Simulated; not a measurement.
zinc blende CdSe, (001) cell, strained to CdTe -2.0% (CdSe held in this type, which need not be the stable form; held in plane at the lattice of CdTe strained by -2 %): strain +4.68 and +4.68 % in plane, -6.78 % along the normal after relaxing.

```yaml
crystal:
  lattice:
    - [4.58618, 0.00000, 0.00000]
    - [0.00000, 4.58618, 0.00000]
    - [0.00000, 0.00000, 5.77582]
  atoms:
    - { symbol: Cd, position: [0.00000, 0.00000, 0.00000] }
    - { symbol: Se, position: [0.50000, 0.00000, 0.25000] }
    - { symbol: Cd, position: [0.50000, 0.50000, 0.50000] }
    - { symbol: Se, position: [0.00000, 0.50000, 0.75000] }
```

Methods: PBE (plane waves to 420 eV, PAW); r2SCAN (plane waves to 500 eV, PAW); PBE with spin-orbit coupling (plane waves to 420 eV, PAW); HSE06 (plane waves to 420 eV, PAW); HSE06 with spin-orbit coupling (plane waves to 420 eV, PAW). Geometries and values that name no level are of the first. Values not marked SOC have no spin–orbit coupling; PBE gaps are too small against experiment. Its k-point mesh 7×7×5, Fermi–Dirac width 0.01 eV. HSE06 ran on meshes of its own (4×4×4, 4×4×3); its edges and gaps are taken over the mesh and over extra points off it, mostly where PBE has its edges.

All levels ran on one geometry.

```tsv
level	mesh	gap (eV)	valence edge over the mean potential (eV)	conduction edge (eV)
PBE	7×7×5	0.24	0.36	0.60
r2SCAN	7×7×5	0.71	0.07	0.78
HSE06	4×4×4	[?]	[?]	[?]
PBE+SOC	7×7×5	0.18	0.42	0.60
HSE06+SOC	4×4×3	[?]	[?]	[?]
```

Q: Fill in the missing entries.

A: 
- HSE06, gap (eV): 1.13
- HSE06, valence edge over the mean potential (eV): -0.19
- HSE06, conduction edge (eV): 0.94
- HSE06+SOC, gap (eV): 1.06
- HSE06+SOC, valence edge over the mean potential (eV): -0.12
- HSE06+SOC, conduction edge (eV): 0.94
